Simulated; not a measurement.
Structures of equal composition on the (100) surface of germanium: 1 pair of surface atoms bonded, Si on one of 2 surface atoms, Cl on every dangling bond; 1 pair of surface atoms bonded, Si on one of 2 atoms of the third shell, Cl on every dangling bond; 1 pair of surface atoms bonded, Si on one of 2 atoms under the surface, Cl on every dangling bond. The two atoms of the third shell are not equivalent: Si there sits between the rows of surface pairs, not under a row. The slabs share one bottom face, and each structure is named by its start. These are constructed structures in small cells; real faces may alloy, dewet or reconstruct in larger ones, and not all known structures of the face are among them. Slabs of about 17 Å with all that they carry, Fermi-Dirac smearing of 0.025 eV. Bottom of the slabs: built like the top, H on every dangling bond, free. Relaxed from the named starts with such symmetry as they have, on meshes of like density; energies extrapolated to zero smearing; no spin-orbit coupling, no U. Spin-polarised runs, if any, are marked in brackets, and their order is one that fits the cell; the others ran without spin. Where a second, spin-polarised start was run, the lower counts.

Calculation: PBE (plane waves to 420 eV, PAW).

Problem. Put the candidates in order of energy per 1x1 cell, lowest first, for PBE.

Solution. 1 pair of surface atoms bonded, Si on one of 2 surface atoms, Cl on every dangling bond (0.000 eV), 1 pair of surface atoms bonded, Si on one of 2 atoms under the surface, Cl on every dangling bond (0.167 eV), 1 pair of surface atoms bonded, Si on one of 2 atoms of the third shell, Cl on every dangling bond (0.179 eV)
